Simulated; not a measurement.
**KI, thickness series**

The reference is KI in the rock salt structure (space group Fm-3m, No. 225; a = 7.181 Å). Axes: x, y, z lie along the cube axes.

Free-standing slabs (2 atom(s) a layer) normal to the z axis with 15 Å of vacuum; in-plane cell held at bulk.

Computed with Kohn–Sham DFT with the PBE functional, run with PAW and 420 eV plane waves, no spin-orbit coupling.

Notes on the quantities. layer's space group: with vacuum.

| change | shortest interatomic distance | gap character | layer's space group | band gap |
|---|---|---|---|---|
| base | 3.591 Å | – | – | 3.86 eV |
| 1 layer | 3.591 Å | indirect, M → Γ | P4/mmm (No. 123) | 3.83 eV |
| 2 layers | 3.540 Å | direct at Γ | P4/nmm (No. 129) | 3.98 eV |
| 3 layers | ? | direct at Γ | P4/mmm (No. 123) | ? |
| 4 layers | 3.534 Å | direct at Γ | P4/nmm (No. 129) | 3.91 eV |
| 5 layers | 3.529 Å | direct at Γ | P4/mmm (No. 123) | ? |
| 6 layers | 3.530 Å | direct at Γ | P4/nmm (No. 129) | 3.89 eV |
| 7 layers | 3.530 Å | direct at Γ | P4/mmm (No. 123) | 3.89 eV |

Question: Complete the table.

Answer: 
- 3 layers, shortest interatomic distance: 3.522 Å
- 3 layers, band gap: 3.92 eV
- 5 layers, band gap: 3.90 eV

With I present, leaving out spin-orbit coupling can change the band edges. Whether these cells are dynamically stable was not tested. Labels are those of the standard path for the cell's own space group.
